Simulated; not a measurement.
Here is the system:

```yaml
crystal:
  lattice:
    - [2.85726, 0.05121, 0.01881]
    - [0.05121, 2.86912, -0.00448]
    - [0.01881, -0.00448, 2.86102]
  atoms:
    - { symbol: Al, position: [0.00000, 0.00000, 0.00000] }
    - { symbol: Ni, position: [0.50000, 0.50000, 0.50000] }
```

No spin polarisation.

Level of theory: PBE, no spin-orbit coupling, earlier PAW set. k-mesh 20×20×20 (Γ-centred); smearing 0.1 eV (Fermi–Dirac).

Task: Predict the stress, band gap and space group.

Result: 
- Stress (xx, yy, zz, yz, xz, xy; compression positive): (5.8, 5.5, 5.8, 0.6, -1.8, -4.7) GPa
- Band gap: zero
- Space group: P-1 (No. 2)

The cells carry an imposed strain or load. Stability against distortions was not tested. The final runs are not spin-polarised. The cell was made from AlNi in the CsCl type structure (space group Pm-3m, No. 221; non-magnetic) by this change: strain tensor (xx, yy, zz, yz, xz, xy) = (−1.24, −0.83, −1.11, −0.16, +0.65, +1.77) %.
